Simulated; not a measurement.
BeTe (F-43m) under hydrostatic pressure: band gap by r2SCAN with spin-orbit coupling, rigid bands (plane waves, PAW). The unloaded cell, whose axes the loads refer to:

```cif
data_BeTe
_chemical_formula_sum 'Be1 Te1'
_space_group_name_H-M_alt 'P 1'
_space_group_IT_number 1
_cell_length_a 4.00027
_cell_length_b 4.00027
_cell_length_c 4.00027
_cell_angle_alpha 60.000
_cell_angle_beta 60.000
_cell_angle_gamma 60.000
loop_
_space_group_symop_operation_xyz
  'x, y, z'
loop_
_atom_site_label
_atom_site_type_symbol
_atom_site_fract_x
_atom_site_fract_y
_atom_site_fract_z
_atom_site_occupancy
Be1 Be 0.00000 0.00000 0.00000 1
Te1 Te 0.75000 0.75000 0.75000 1
```

| hydrostatic pressure (GPa) | volume per atom (Å³) | band gap (eV) |
|---|---|---|
| -2 | 23.47 | 2.17 |
| 0 | 22.63 | ? |
| 2 | 21.93 | 2.01 |
| 5 | 21.04 | 1.90 |
| 10 | 19.86 | 1.73 |

Problem. Fit a straight line to band gap against the load over the rows given, and predict the row at 0 GPa.

Solution. The means are x̄ = 3.750 GPa and ȳ = 1.9525; Σ(x − x̄)(y − ȳ) = -2.807 and Σ(x − x̄)² = 76.75, so the slope is -36.6 meV per GPa, and the rows given lie within 7.2 meV of the line. At 0 GPa the line gives 2.09 eV; the calculation gives 2.09 eV too, the same within the resolution of the gaps.

Problem. With all rows, what volume deformation potential dE_g/d ln V follows?

Solution. A line through E_g against ln V has the slope 2.6 eV, so the gap narrows under compression.

 Stresses and pressures are the targets of the relaxation. Gaps are resolved to about 0.01 eV. The structure type is held at every load. Geometry: cell and atoms relaxed with r2SCAN.
